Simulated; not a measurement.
Starting structure for As on a Ga site (middle of the slab) in a 2x2 cell of the 1x1 (10-10) surface of wurtzite GaN (cut with top plane Ga + N).

Host crystal: wurtzite GaN, with a band gap (PBE, scalar-relativistic without spin-orbit coupling).

```yaml
crystal:
  lattice:
    - [6.43695, 0.00000, 0.00000]
    - [0.00000, 10.48619, 0.00000]
    - [0.00000, 0.00000, 28.50000]
  atoms:
    - { symbol: Ga, position: [0.25000, 0.51406, 0.34683] }
    - { symbol: Ga, position: [0.25000, 0.01406, 0.34683] }
    - { symbol: Ga, position: [0.75000, 0.51406, 0.34683] }
    - { symbol: Ga, position: [0.75000, 0.01406, 0.34683] }
    - { symbol: N, position: [0.25000, 0.18665, 0.33765] }
    - { symbol: N, position: [0.25000, 0.68665, 0.33765] }
    - { symbol: N, position: [0.75000, 0.18665, 0.33765] }
    - { symbol: N, position: [0.75000, 0.68665, 0.33765] }
    - { symbol: Ga, position: [0.00000, 0.24634, 0.36591] }
    - { symbol: Ga, position: [0.00000, 0.74634, 0.36591] }
    - { symbol: Ga, position: [0.50000, 0.24634, 0.36591] }
    - { symbol: Ga, position: [0.50000, 0.74634, 0.36591] }
    - { symbol: N, position: [0.00000, 0.43417, 0.36879] }
    - { symbol: N, position: [0.00000, 0.93417, 0.36879] }
    - { symbol: N, position: [0.50000, 0.43417, 0.36879] }
    - { symbol: N, position: [0.50000, 0.93417, 0.36879] }
    - { symbol: Ga, position: [0.00000, 0.50002, 0.43656] }
    - { symbol: Ga, position: [0.00000, 0.00002, 0.43656] }
    - { symbol: Ga, position: [0.50000, 0.50002, 0.43656] }
    - { symbol: Ga, position: [0.50000, 0.00002, 0.43656] }
    - { symbol: N, position: [0.00000, 0.18716, 0.43473] }
    - { symbol: N, position: [0.00000, 0.68716, 0.43473] }
    - { symbol: N, position: [0.50000, 0.18716, 0.43473] }
    - { symbol: N, position: [0.50000, 0.68716, 0.43473] }
    - { symbol: As, position: [0.25000, 0.24742, 0.46645] }
    - { symbol: Ga, position: [0.25000, 0.74742, 0.46645] }
    - { symbol: Ga, position: [0.75000, 0.24742, 0.46645] }
    - { symbol: Ga, position: [0.75000, 0.74742, 0.46645] }
    - { symbol: N, position: [0.25000, 0.43618, 0.46737] }
    - { symbol: N, position: [0.25000, 0.93618, 0.46737] }
    - { symbol: N, position: [0.75000, 0.43618, 0.46737] }
    - { symbol: N, position: [0.75000, 0.93618, 0.46737] }
    - { symbol: Ga, position: [0.25000, 0.49742, 0.53355] }
    - { symbol: Ga, position: [0.25000, 0.99742, 0.53355] }
    - { symbol: Ga, position: [0.75000, 0.49742, 0.53355] }
    - { symbol: Ga, position: [0.75000, 0.99742, 0.53355] }
    - { symbol: N, position: [0.25000, 0.18618, 0.53263] }
    - { symbol: N, position: [0.25000, 0.68618, 0.53263] }
    - { symbol: N, position: [0.75000, 0.18618, 0.53263] }
    - { symbol: N, position: [0.75000, 0.68618, 0.53263] }
    - { symbol: Ga, position: [0.00000, 0.25002, 0.56344] }
    - { symbol: Ga, position: [0.00000, 0.75002, 0.56344] }
    - { symbol: Ga, position: [0.50000, 0.25002, 0.56344] }
    - { symbol: Ga, position: [0.50000, 0.75002, 0.56344] }
    - { symbol: N, position: [0.00000, 0.43716, 0.56527] }
    - { symbol: N, position: [0.00000, 0.93716, 0.56527] }
    - { symbol: N, position: [0.50000, 0.43716, 0.56527] }
    - { symbol: N, position: [0.50000, 0.93716, 0.56527] }
    - { symbol: Ga, position: [0.00000, 0.49634, 0.63409] }
    - { symbol: Ga, position: [0.00000, 0.99634, 0.63409] }
    - { symbol: Ga, position: [0.50000, 0.49634, 0.63409] }
    - { symbol: Ga, position: [0.50000, 0.99634, 0.63409] }
    - { symbol: N, position: [0.00000, 0.18417, 0.63121] }
    - { symbol: N, position: [0.00000, 0.68417, 0.63121] }
    - { symbol: N, position: [0.50000, 0.18417, 0.63121] }
    - { symbol: N, position: [0.50000, 0.68417, 0.63121] }
    - { symbol: Ga, position: [0.25000, 0.26406, 0.65317] }
    - { symbol: Ga, position: [0.25000, 0.76406, 0.65317] }
    - { symbol: Ga, position: [0.75000, 0.26406, 0.65317] }
    - { symbol: Ga, position: [0.75000, 0.76406, 0.65317] }
    - { symbol: N, position: [0.25000, 0.43665, 0.66235] }
    - { symbol: N, position: [0.25000, 0.93665, 0.66235] }
    - { symbol: N, position: [0.75000, 0.43665, 0.66235] }
    - { symbol: N, position: [0.75000, 0.93665, 0.66235] }
```

Level of theory: PBE (plane waves to 420 eV, PAW).

Model: 64-atom slab, 9.3 Å thick at the start (thin: gaps and levels are the slab's own), 3x2x1 mesh, Fermi-Dirac 0.01 eV, dipole correction, 16 atoms held, the rest relaxed; symmetry of the start imposed; no spin, no spin-orbit, no U. Held atoms (counted from 1): 1, 2, 3, 4, 5, 6, 7, 8, 9, 10, 11, 12, 13, 14, 15, 16.

Problem. Which atoms move most when this structure relaxes, how far, and what energy is gained?

Solution. the energy falls by 0.57 eV. Moves over a fifth of the largest (Å, atoms counted from 1):

```json
[
 {"atom": "N37", "Δx": "0.00", "Δy": "-0.24", "Δz": "0.57"},
 {"atom": "Ga59", "Δx": "0.00", "Δy": "-0.08", "Δz": "0.25"},
 {"atom": "N53", "Δx": "-0.05", "Δy": "-0.11", "Δz": "0.21"},
 {"atom": "N55", "Δx": "0.05", "Δy": "-0.11", "Δz": "0.21"},
 {"atom": "Ga41", "Δx": "-0.02", "Δy": "-0.11", "Δz": "0.19"},
 {"atom": "Ga43", "Δx": "0.02", "Δy": "-0.11", "Δz": "0.19"},
 {"atom": "Ga34", "Δx": "0.00", "Δy": "-0.12", "Δz": "0.18"},
 {"atom": "N64", "Δx": "0.00", "Δy": "-0.15", "Δz": "0.11"},
 {"atom": "Ga57", "Δx": "0.00", "Δy": "-0.14", "Δz": "0.09"},
 {"atom": "N46", "Δx": "-0.03", "Δy": "-0.13", "Δz": "0.08"},
 {"atom": "N48", "Δx": "0.03", "Δy": "-0.13", "Δz": "0.08"},
 {"atom": "Ga50", "Δx": "-0.02", "Δy": "-0.11", "Δz": "0.11"},
 {"atom": "Ga52", "Δx": "0.02", "Δy": "-0.11", "Δz": "0.11"},
 {"atom": "Ga60", "Δx": "0.00", "Δy": "-0.14", "Δz": "0.05"},
 {"atom": "N62", "Δx": "0.00", "Δy": "-0.12", "Δz": "0.06"},
 {"atom": "Ga42", "Δx": "-0.01", "Δy": "-0.12", "Δz": "0.05"},
 {"atom": "Ga44", "Δx": "0.01", "Δy": "-0.12", "Δz": "0.05"},
 {"atom": "N61", "Δx": "0.00", "Δy": "-0.13", "Δz": "0.02"}
]
```

Path of the relaxation:

| step | E − E_final (eV) |
|---|---|
| 1 | 0.566 |
| 2 | 0.310 |
| 4 | 0.091 |
| 5 | 0.049 |
| 6 | 0.022 |
| 7 | 0.013 |
| 9 | 0.000 |
| 10 | 0.000 |
